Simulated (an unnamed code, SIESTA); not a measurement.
## One structure in several programs: MgCu₄Sn (F-43m, 6 atoms in the cell)

Self-consistent single point.

```xyz
6
Lattice="0.0000 3.4504 3.4504 3.4504 0.0000 3.4504 3.4504 3.4504 0.0000" Properties=species:S:1:pos:R:3 pbc="T T T"
Mg     5.1756     5.1756     5.1756
Cu     2.5912     4.3095     4.3095
Cu     4.3095     4.3095     2.5912
Cu     4.3095     2.5912     4.3095
Cu     2.5912     2.5912     2.5912
Sn     0.0000     0.0000     0.0000
```

Shared settings, as the unnamed code writes them: kpoints.mp_grid.grid = 9 9 9; magnetization.spin_orbit = true; scf.occupations.method = fermi_dirac; scf.occupations.width = 0.1 eV. Potentials and cutoffs stand in the table.

```csv
code,model,pressure without Pulay correction (GPa),largest force (eV/Å),cutoff
unnamed code,"PBEsol with spin-orbit coupling, PAW files made with PBE",3.35,0.032,default
SIESTA,"GGA PBEsol with spin-orbit coupling, numerical atomic orbitals TZP, PseudoDojo PBEsol fully relativistic norm-conserving potentials (rewritten from UPF to PSML)",–,0.027,grid 350 Ry
```

A dash marks a value that a program does not give, or that is left out as unsure.

The spread over the programs that give each value: largest force within 0.005 eV/Å.

SIESTA uses small atom-centred bases, whose incompleteness enters pressures, forces and empty levels differently from a plane-wave cutoff.

The starting cell comes from a database of computed structures (which also holds hypothetical and non-ambient phases and stackings), without a prior relaxation at this level. Its lattice was rescaled by a random factor within 2.5 % of one.

Keys are those of the unnamed code.
